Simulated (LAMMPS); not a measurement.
Pressure dependence of liquid Si at 2190 K, started from the melt.

Model: classical MD, pair style tersoff, file SiCGe.tersoff (SiCGe.tersoff-Si(D)-Ge); code LAMMPS.

| P (GPa) | state | volume | coordination number | self-diffusion coefficient of Si (not corrected for cell size) |
|---|---|---|---|---|
| 0 | liquid | 20.69 ± 0.03 Å³/atom | 4.24 (counted to 2.90 Å) | (4.5 ± 0.1) × 10^-6 cm²/s |
| 2 | liquid | 19.39 ± 0.03 Å³/atom | 4.53 (counted to 2.90 Å) | (1.26 ± 0.02) × 10^-5 cm²/s |
| 5 | liquid | 17.863 ± 0.010 Å³/atom | 5.03 (counted to 2.90 Å) | (2.60 ± 0.04) × 10^-5 cm²/s |

Caution (row 0): enthalpy drifts during the constant-pressure average: a transition or slow ageing; fluctuation values are void.

Caution: a run this short can hold a crystal over, or a liquid under, the potential's own melting point, which these runs don't give.

Estimate the isothermal bulk modulus at zero pressure. A parabola P(ln V) through the three points gives −dP/d ln V = 28 GPa at zero pressure. This is a rough value, since the run at 0 GPa was still drifting and its volume may not be settled.

States go by the mean squared displacement: a species diffuses where it passes 1.5 Å², still rises and gives D over 1e-6 cm²/s; a crystal has left its structure where atoms lie 0.35 Å off their sites on average or a cubic box changes its shape by 3 %, or the axial ratios of another lie 8 % off the starting cell's, which the potential's own relaxation can also do.

Errors of D are the spread over four groups of atoms in one short run; a floor of about 5 %, a picked value, is safer.

Uncertainties are statistical and leave out the potential's own error.
